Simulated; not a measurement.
Here is the system:

```
CELL_PARAMETERS angstrom
      3.61009     0.00000     0.00000
     -1.80505     3.12643     0.00000
      0.00000     0.00000    12.21299
ATOMIC_POSITIONS crystal
  S  0.00000 0.00000 0.13893
  Hf 0.66667 0.33333 0.25794
  S  0.33333 0.66667 0.37704
  S  0.66667 0.33333 0.62296
  Hf 0.33333 0.66667 0.74206
  S  0.00000 0.00000 0.86107
```

No spin polarisation.

Method: PBE-D3(BJ) (PAW, no SOC). k-mesh 11×11×3 (Γ-centred); smearing 0.05 eV (Fermi–Dirac).

Predict the gap character (in this cell's own zone, which can be folded).

Indirect, K–Γ (80 % along) → M.

Estimate the band gap.

0.87 eV.

No symmetry-breaking start was tried, so stability is untested.
